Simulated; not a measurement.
**Cs2AgBiBr6: strain along the normal**

Cs2AgBiBr6 (Fm-3m, 33.242 Å³/atom and stress up to 0.01 GPa in the relaxed cell) under an equal strain ε in the (001) plane with the normal axis free, as in a coherent film. LDA in a plane-wave DFT program (PAW, default set), 420 eV, 5×5×5 Γ-centred mesh, Fermi-Dirac smearing 0.05 eV; ions are relaxed, or left where forces stay under 0.02 eV/Å, within the symmetry of each cell. Against the start cell, which lies near the measured one, the relaxed cell differs by -6.2 % in volume; the values below rest on it.

Here s stands for strain and y for normal strain.

```csv
strain (%),normal strain (%)
-1.50,1.03
-0.75,0.50
0.00,0.00
0.75,-0.52
1.50,-0.99
3.00,?
```

Problem. Using a straight line, estimate the missing y at s = 3.00 from the other rows, showing the fit.

Solution. Means: s 0, y 0.004. About the means, the sum of products is -3.7950 and the sum of squares of s is 5.6250; the slope is their ratio. Least squares gives y = 0.004 - 0.6747·s. Residuals (row less fit): 0.014, -0.010, -0.004, -0.018, 0.018; standard error 0.018 (degrees of freedom: 3). The slope, -0.675 ± 0.008, is the elastic response of the normal axis, −2C12/C11 for this plane. At the withheld row, y = 0.004 - 0.6747 × 3.00 = -2.020%. The calculation gives -1.88%, 0.140% above the prediction (4.8 % of the range of y in the table). The row lies outside the fitted rows, so this is an extrapolation. From the scatter of the fitted rows alone, a prediction at this place has a standard error of 0.030%, so the miss is 4.7 times that.

A polynomial of degree 2 through the 8 other runs of the series gives -1.91 there, so most of the miss is curvature that the fit leaves out. The primitive cell can neither tilt nor turn polar against its symmetry, as such crystals can under strain. The start is a measured cell from the literature; how it stands against other phases or cation orders wasn't checked. Spin-orbit coupling is left out, which can shift these values for the heavy elements here. Rows are the converged runs of the series near zero and its far end; series whose fitted rows scatter by over a few per cent of the range, as at a crossing or softening among them, aren't shown in this form, nor equations of state whose B0' disagrees with the runs' pressures. Most that stay on the fit to the last digits aren't either.
